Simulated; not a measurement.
Cell and atoms of molten germanium selenide (Ge45Se45): The frame is taken from the liquid, at a set temperature of 1300 K (mean kinetic temperature of the stretch 1257 K), run with the CHGNet potential and a short-range wall. The volume is set by the preparation, not predicted. It is a model cell: composition and starting density were chosen by hand, and all elements were melted together. Levels lie close to the Fermi energy in this frame, and no moments were tried. The stretch lasted under a few ps.

```
GeSe
1.0
   13.46141     0.00000     0.00000
    0.00000    13.46141     0.00000
    0.00000     0.00000    13.46141
Ge Se
45 45
Direct
  0.80808   0.41065   0.06052
  0.33233   0.12615   0.04912
  0.11098   0.77945   0.53004
  0.12374   0.73668   0.09079
  0.86769   0.70007   0.73689
  0.46598   0.24008   0.66377
  0.13157   0.29511   0.19262
  0.09555   0.15499   0.82479
  0.05604   0.85202   0.33468
  0.60001   0.72330   0.17490
  0.92914   0.63656   0.05723
  0.71338   0.67591   0.59676
  0.63760   0.16974   0.52412
  0.79430   0.42836   0.41413
  0.21686   0.83622   0.24735
  0.68388   0.49986   0.83649
  0.10768   0.61563   0.84216
  0.66880   0.88168   0.10384
  0.33015   0.03829   0.66154
  0.86880   0.36856   0.73655
  0.07503   0.23227   0.61007
  0.75564   0.92515   0.46598
  0.53102   0.48174   0.74269
  0.29835   0.33028   0.41901
  0.18764   0.54575   0.30120
  0.94990   0.00197   0.90930
  0.03198   0.63221   0.28941
  0.11954   0.40334   0.69971
  0.58204   0.06287   0.08862
  0.66375   0.96958   0.67491
  0.79985   0.05469   0.32480
  0.41679   0.46641   0.54143
  0.56680   0.78420   0.64305
  0.13770   0.99067   0.74017
  0.36354   0.72387   0.17958
  0.34678   0.63388   0.36474
  0.86891   0.22742   0.44555
  0.48924   0.90646   0.96760
  0.01017   0.44294   0.89801
  0.41391   0.40681   0.25605
  0.24311   0.38457   0.81309
  0.70080   0.71937   0.84379
  0.69129   0.67060   0.38594
  0.52011   0.22108   0.01603
  0.27786   0.02906   0.26446
  0.68995   0.27935   0.09645
  0.42826   0.38551   0.08250
  0.34499   0.13545   0.87165
  0.58958   0.07937   0.78886
  0.85336   0.55880   0.66242
  0.03650   0.59926   0.49163
  0.28515   0.24226   0.68126
  0.60423   0.36333   0.60405
  0.74882   0.32112   0.85888
  0.21337   0.73462   0.92105
  0.14341   0.01952   0.56664
  0.84614   0.50622   0.24236
  0.43559   0.35113   0.82317
  0.81803   0.91796   0.18637
  0.98041   0.33146   0.03203
  0.72506   0.24192   0.33372
  0.95513   0.80197   0.04315
  0.44220   0.64462   0.66498
  0.29641   0.91785   0.79342
  0.98711   0.33198   0.33348
  0.32833   0.20237   0.20247
  0.84042   0.83153   0.60675
  0.16687   0.47562   0.15309
  0.92587   0.05753   0.45628
  0.19282   0.23774   0.96349
  0.59958   0.01195   0.25441
  0.51775   0.76413   0.83285
  0.11504   0.01941   0.23342
  0.72822   0.06467   0.97037
  0.48906   0.29314   0.40910
  0.27735   0.74126   0.50031
  0.90243   0.75619   0.28443
  0.30959   0.93543   0.09170
  0.45810   0.67689   0.02285
  0.00794   0.86897   0.80153
  0.62942   0.49306   0.37573
  0.56077   0.00737   0.50136
  0.53413   0.73989   0.46449
  0.28495   0.50189   0.66260
  0.76985   0.89648   0.82810
  0.08061   0.64499   0.66707
  0.18742   0.21065   0.41148
  0.73287   0.68789   0.04460
  0.92378   0.18605   0.72419
  0.10013   0.02967   0.96601
```

Method: PBE, scalar-relativistic without spin-orbit coupling, PAW (unnamed code default set, large-core Se) (plane waves to 420 eV). Sampling: one k-point at (1/4, 1/4, 1/4); Fermi-Dirac width 0.1 eV; no spin polarisation. One k-point is coarse where levels lie close to the Fermi energy, as here: forces can move by some tenths of an eV/Å on a denser mesh.

Problem. What static pressure (without the ions' kinetic part) does the frame have on this sampling and cutoff?

Solution. 2.06 GPa

Problem. Give the DFT forces beside those of the CHGNet potential, and the mean absolute difference of the components.

Solution. 
```tsv
atom	Fx	Fy	Fz	Fx CHGNet	Fy CHGNet	Fz CHGNet
Ge1	0.07	0.50	-0.17	-0.06	0.24	0.19
Ge2	-0.16	-1.16	-0.58	0.10	-1.09	-1.26
Ge3	-1.20	-0.05	-0.36	-0.80	-0.04	-0.57
Ge4	0.03	-0.30	-0.17	-0.07	-0.04	-0.20
Ge5	1.54	2.95	2.56	0.60	3.28	2.64
Ge6	1.42	-0.52	0.49	0.66	-0.13	0.35
Ge7	-0.86	-0.08	0.08	-0.37	-0.02	0.26
Ge8	-0.05	0.02	-0.47	-0.13	-0.06	-0.06
Ge9	-0.68	0.36	0.61	-0.18	-0.21	0.31
Ge10	-0.66	-0.49	-0.02	-0.85	-0.37	-0.89
Ge11	-0.30	-1.68	0.19	-0.30	-1.48	0.18
Ge12	0.40	0.13	-1.07	-0.01	0.36	-0.62
Ge13	-0.10	0.28	-0.56	0.05	-0.21	-0.37
Ge14	0.12	-0.04	-0.74	0.14	0.08	-0.66
Ge15	0.48	-0.51	-0.57	-0.19	-0.52	-0.03
Ge16	1.32	0.12	0.58	0.44	-0.10	0.24
Ge17	0.01	-0.37	0.87	0.10	-0.07	0.79
Ge18	-0.82	0.10	-0.11	-0.70	0.19	-0.11
Ge19	0.41	0.08	-1.05	-0.15	-0.04	-0.31
Ge20	0.80	-0.34	0.17	0.23	-0.43	0.38
Ge21	0.18	-0.38	-0.55	0.17	0.03	0.02
Ge22	-0.38	0.15	-0.30	-0.66	0.45	-0.08
Ge23	-0.39	0.17	-0.83	0.13	0.25	-0.50
Ge24	1.44	1.74	0.10	1.59	1.60	0.22
Ge25	1.07	0.30	2.01	1.01	0.80	2.28
Ge26	-2.93	-0.51	-0.55	-3.00	-0.43	-0.84
Ge27	-1.18	-0.22	0.14	-0.54	-0.17	0.27
Ge28	-2.19	0.54	-1.68	-1.43	-0.09	-0.97
Ge29	0.08	-0.44	-0.08	0.26	-0.04	-0.57
Ge30	-0.01	-0.54	-0.07	-0.10	-0.09	0.01
Ge31	-1.10	-0.38	-1.13	-0.35	-0.03	-0.41
Ge32	0.39	0.26	-0.88	0.34	-0.18	-0.19
Ge33	0.04	0.32	0.27	0.04	0.05	-0.15
Ge34	-0.62	-0.67	0.55	-0.28	-0.34	0.22
Ge35	0.51	-0.10	-0.02	0.52	-0.34	-0.22
Ge36	0.19	0.08	0.24	-0.22	-0.11	-0.18
Ge37	0.88	1.41	0.75	0.25	0.45	-0.38
Ge38	-0.09	-0.09	0.11	0.00	-0.22	-0.04
Ge39	-0.29	0.48	-0.99	-0.15	0.06	-0.49
Ge40	0.11	0.22	0.54	0.12	0.05	0.25
Ge41	1.88	-0.44	2.04	1.00	-0.35	1.43
Ge42	0.00	0.34	0.66	0.04	0.20	0.21
Ge43	-0.34	-0.18	0.23	-0.37	-0.12	0.37
Ge44	0.03	1.75	-0.59	0.14	0.73	0.13
Ge45	2.50	-0.28	1.31	2.18	-0.04	0.49
Se46	-0.18	-0.68	0.16	-0.01	-0.10	0.17
Se47	0.50	-0.23	-0.36	0.25	-0.01	-0.31
Se48	0.56	0.26	-0.06	0.44	-0.39	0.10
Se49	-1.06	0.82	0.15	-0.30	0.25	-0.14
Se50	-1.50	-3.41	-1.88	-0.70	-3.23	-2.16
Se51	-0.01	0.03	-1.43	0.08	0.18	-1.08
Se52	-1.87	-0.54	-0.54	-0.75	-0.31	-0.82
Se53	-0.61	1.01	0.64	-0.07	0.89	0.57
Se54	-0.67	0.72	0.08	-0.52	0.49	0.00
Se55	0.01	-0.15	0.51	-0.31	-0.30	0.26
Se56	0.66	0.06	0.04	0.66	0.07	0.42
Se57	0.61	0.07	0.24	0.22	-0.17	-0.36
Se58	1.03	-0.12	0.59	0.41	0.19	0.33
Se59	1.20	0.30	0.12	0.52	0.60	0.23
Se60	0.16	-0.49	0.47	-0.45	-0.21	0.35
Se61	-0.22	-0.17	0.28	0.25	-0.34	0.47
Se62	0.64	1.70	-0.63	0.90	1.25	-0.37
Se63	0.19	-1.00	0.18	0.35	-0.51	0.10
Se64	-0.01	-0.31	-0.31	-0.10	0.04	-0.32
Se65	0.25	-0.06	-0.03	-0.28	-0.06	0.26
Se66	-0.03	0.39	0.91	0.02	0.90	1.40
Se67	-0.03	-0.42	-0.49	0.13	-0.10	-0.66
Se68	0.12	-0.96	-1.71	-0.05	-0.81	-2.01
Se69	0.45	-1.05	0.44	-0.14	-0.27	0.04
Se70	0.40	1.13	0.48	0.17	0.88	-0.19
Se71	-0.49	-0.03	-0.06	-0.13	-0.16	-0.14
Se72	0.06	0.28	0.57	0.24	0.44	0.54
Se73	-3.07	-0.20	-0.43	-2.55	-0.13	-0.20
Se74	-0.08	-0.33	0.16	-0.28	-0.17	0.46
Se75	-0.47	-0.49	-0.22	-0.93	-0.27	-0.28
Se76	1.41	-0.06	-0.58	0.69	0.00	-0.28
Se77	0.04	0.56	0.50	0.06	0.22	0.50
Se78	0.65	0.37	-0.45	0.76	0.20	-0.31
Se79	0.00	0.66	1.35	0.39	0.47	1.90
Se80	0.53	0.22	-0.93	0.42	-0.09	-0.58
Se81	-0.55	0.53	0.03	0.10	0.55	-0.07
Se82	0.28	0.06	-0.35	0.60	-0.21	0.25
Se83	0.09	0.27	-1.06	0.25	0.05	-0.66
Se84	-0.84	0.07	0.20	-0.55	0.16	-0.10
Se85	-0.56	0.14	0.62	-0.30	-0.29	0.17
Se86	-0.10	0.08	0.63	0.20	0.24	0.24
Se87	-1.31	-1.43	-0.17	-1.25	-1.16	0.26
Se88	0.02	-0.36	-0.64	-0.21	-0.26	-0.24
Se89	0.21	-0.26	0.17	0.28	-0.27	-0.28
Se90	2.07	0.45	1.86	2.34	0.30	1.36
```
(forces in eV/Å)
Mean absolute difference 0.301 eV/Å against an r.m.s. DFT component of 0.82 eV/Å.
